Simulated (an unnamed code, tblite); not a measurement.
Antifluorite Li₂O, bulk modulus B0

Reference value: 89 GPa (measured, low temperature, extrapolated to 0 K; zero-point effect not removed; as tabulated in Shukla et al. (1998), arXiv:cond-mat/9803380).

```csv
level (code),value (GPa),cell (Å³/atom)
GFN2-xTB (tblite),38.7,10.05
PBE (unnamed code),79.4,8.25
r²SCAN (unnamed code),87.1,7.97
B3LYP (VWN-RPA form) (unnamed code),86.6,8.02
Hartree–Fock (unnamed code),(withheld),7.89
```

Problem. Complete the blanks.

Solution. 
- Hartree–Fock (unnamed code), value (GPa): 95.1

Differences against the reference: GFN2-xTB -57 %, PBE -10.8 %, r²SCAN -2.1 %, B3LYP (VWN-RPA form) -2.7 %, Hartree–Fock +6.9 %.

Once the reference is moved by up to 5.3 % (a margin picked here for doubts on the reference and the settings, and for temperature and zero-point motion) and values within 1.7 % count as equal, the nearest can be r²SCAN (-2.1 %), B3LYP (VWN-RPA form) (-2.7 %) or Hartree–Fock (+6.9 %). Among them GFN2-xTB (-57 %) misses by most.

The measured value isn't corrected to a static lattice, so vibrations enter the comparison.  GFN2-xTB: the method was fitted mainly to molecules. GFN2-xTB: the run uses a supercell at the zone centre in place of a k mesh. Each level is taken at its own relaxed cell. Cutoffs and k meshes differ between the levels. The unnamed code's density-functional and Hartree–Fock values are scalar-relativistic unless marked +SOC, with PAW data made under PBE.

Differences are worked out from the printed values.
